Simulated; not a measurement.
Start of a relaxation of silicene on silicene on silicene (facing atoms over hollows or bridges; silicene a predicted or substrate-bound sheet, here free):

```yaml
crystal:
  lattice:
    - [3.84708, 0.00000, 0.00000]
    - [-1.92354, 3.33167, 0.00000]
    - [0.00000, 0.00000, 26.02000]
  atoms:
    - { symbol: Si, position: [0.33333, 0.66667, 0.34589] }
    - { symbol: Si, position: [0.66667, 0.33333, 0.36280] }
    - { symbol: Si, position: [0.33333, 0.66667, 0.49154] }
    - { symbol: Si, position: [0.00000, 0.00000, 0.50846] }
    - { symbol: Si, position: [0.33333, 0.66667, 0.63720] }
    - { symbol: Si, position: [0.66667, 0.33333, 0.65411] }
```

Level of theory: PBE+D3(BJ) (plane waves to 420 eV, PAW). Spin–orbit coupling is left out. Its k-point mesh 12×12×1, Fermi–Dirac width 0.05 eV. A dipole correction is on.

Held fixed: the whole cell; free forces relaxed under 0.012 eV/Å.

**Question.** What does it relax into, and how much energy is released?

**Answer.** The energy falls by 0.400 eV, and the end has space group P3m1, which the start had and the run cannot lower; the largest move of an atom within the cell is 0.720 Å (Si5).

```yaml
crystal:
  lattice:
    - [3.84708, 0.00000, 0.00000]
    - [-1.92354, 3.33167, 0.00000]
    - [0.00000, 0.00000, 26.02000]
  atoms:
    - { symbol: Si, position: [0.33333, 0.66667, 0.36591] }
    - { symbol: Si, position: [0.66667, 0.33333, 0.38984] }
    - { symbol: Si, position: [0.33333, 0.66667, 0.48523] }
    - { symbol: Si, position: [0.00000, 0.00000, 0.51505] }
    - { symbol: Si, position: [0.33333, 0.66667, 0.60953] }
    - { symbol: Si, position: [0.66667, 0.33333, 0.63444] }
```
